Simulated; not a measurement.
One structure in several materials: (110) film, 6 layers, bare, biaxial strain +3.0 %. Model cells with vacuum, each cut from its own PBE crystal and relaxed in the symmetry of the start; in-plane lattice held, smallest surface cell. Spin was allowed only where a name says so.

Candidates: AlSb (zinc blende); AlAs (zinc blende); ZnTe (zinc blende); AlP (zinc blende). Scalar-relativistic, no spin-orbit coupling.

### Question
Order them by gap (lowest first) at the level PBE.

### Answer
AlSb (zinc blende) (0.98 eV), AlAs (zinc blende) (1.2 eV), AlP (zinc blende) (1.39 eV), ZnTe (zinc blende) (1.43 eV). The gaps are read on the k-mesh of each run, so the last two are nearly tied and their order is not firm.
